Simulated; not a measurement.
```
CELL_PARAMETERS angstrom
      0.00000    -6.41550    -4.68920
     -5.55599     3.20775    -4.68920
      5.55599     3.20775    -4.68920
ATOMIC_POSITIONS crystal
  Ag 0.74922 0.74506 0.24680
  Ag 0.75064 0.25064 0.75064
  Ag 0.24506 0.74680 0.74922
  Ag 0.24680 0.24922 0.24506
  Ag 0.24461 0.24740 0.74808
  Li 0.29787 0.79787 0.29787
  Ag 0.74740 0.24808 0.24461
  Ag 0.74808 0.74461 0.74740
  Nb 0.49886 0.50737 0.00642
  Nb 0.50602 0.00602 0.50602
  Nb 0.00737 0.50642 0.49886
  Nb 0.00642 0.99886 0.00737
  Nb 0.00548 0.00321 0.50259
  Nb 0.00211 0.50211 0.00211
  Nb 0.50321 0.00259 0.00548
  Nb 0.50259 0.50548 0.50321
  O  0.73805 0.02182 0.45190
  O  0.73411 0.51898 0.95592
  O  0.23850 0.01603 0.95207
  O  0.23737 0.53038 0.44883
  O  0.95207 0.73850 0.51603
  O  0.95592 0.23411 0.01898
  O  0.44883 0.73737 0.03038
  O  0.45190 0.23805 0.52182
  O  0.03038 0.94883 0.23737
  O  0.01898 0.45592 0.73411
  O  0.52182 0.95190 0.73805
  O  0.51603 0.45207 0.23850
  O  0.02329 0.23710 0.45425
  O  0.01686 0.73608 0.95488
  O  0.51815 0.23497 0.95716
  O  0.51290 0.73963 0.44586
  O  0.23963 0.94586 0.51290
  O  0.23608 0.45488 0.01686
  O  0.73710 0.95425 0.02329
  O  0.73497 0.45716 0.51815
  O  0.95716 0.01815 0.73497
  O  0.95488 0.51686 0.23608
  O  0.44586 0.01290 0.23963
  O  0.45425 0.52329 0.73710
```

Computed with PBE (plane waves to 420 eV, PAW). No spin–orbit coupling; the runs are not spin-polarised; PBE gaps are too small against experiment. Its k-point mesh 3×3×3, Fermi–Dirac width 0.01 eV.

Question: Give the composition and order of this alloy cell, and its volume, bond lengths and gap.

Answer: A hypothetical 40-atom cell of (Li,Ag)NbO3 started in the LiNbO3 type structure (AgNbO3 itself is a perovskite), site fractions Li 0.125, Ag 0.875, short-range order -0.14 in the first shell of the mixed sites (0 is random, a negative value favours unlike neighbours), space group R3 at the end, an ordered arrangement that its symmetry holds.
The volume per atom comes out as 12.54 Å³ and the distance between neighbouring Ag and Nb (cations, not bonded to each other) comes out as 3.444 Å on average, from 3.371 to 3.623 (56). The Nb–O bonds is 2.032 Å on average, from 1.875 to 2.210 (48) and the Ag–O bonds is 2.422 Å on average, from 2.407 to 2.447 (21). The distance between neighbouring Li and Nb, again not a bond, is 3.161 Å on average, from 2.928 to 3.239 (4), the check of the structure type is not passed: over a tenth of the atoms count other neighbours than the ideal type within 1.2 times their shortest bond (scaled by covalent radii), so no mixing enthalpy is given and the PBE gap over the mesh and a search of the zone comes out as 2.24 eV.
